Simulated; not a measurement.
rock-salt LiF, cell Li32F32, at 100 K and a fixed volume of 8.42 Å³/atom (total pressure 1.0 GPa in the classical run, on this k-sampling). The numbers are results of PBE (plane waves, PAW), not measurements. k-points: Γ only. The nuclei were sampled twice by Langevin dynamics: as classical particles (2.3 ps), and as quantum particles by path-integral MD with a ring of 12 beads (0.4 ps). The classical run's thermal shifts were scaled from its mean of 98 K to the target. k_BT = 8.6 meV.

With classical nuclei:

```
Item                                                                         Value
--------------------------------------------------------------------  ------------
kinetic energy of the nuclei (meV/atom)                                         13
potential energy above the static lattice (meV/atom)                            13
pressure above the static lattice's (GPa)                              0.86 ± 0.02
U_iso of F (mean-square displacement along one axis)                     0.0022 Å²
U_iso of Li (mean-square displacement along one axis)                    0.0035 Å²
F-Li bond: mean and spread (Å)                                        2.037, 0.073
shift of the gap at the cell's Γ point from the static lattice (meV)          -150
```

Q: What do these quantities become with quantum nuclei?

A: 
kinetic energy of the nuclei (meV/atom): 30
potential energy above the static lattice (meV/atom): 30
pressure above the static lattice's (GPa): 1.85 ± 0.02
U_iso of F (mean-square displacement along one axis): 0.0037 Å²
U_iso of Li (mean-square displacement along one axis): 0.0076 Å²
F-Li bond: mean and spread (Å): 2.039, 0.105
shift of the gap at the cell's Γ point from the static lattice (meV): -460
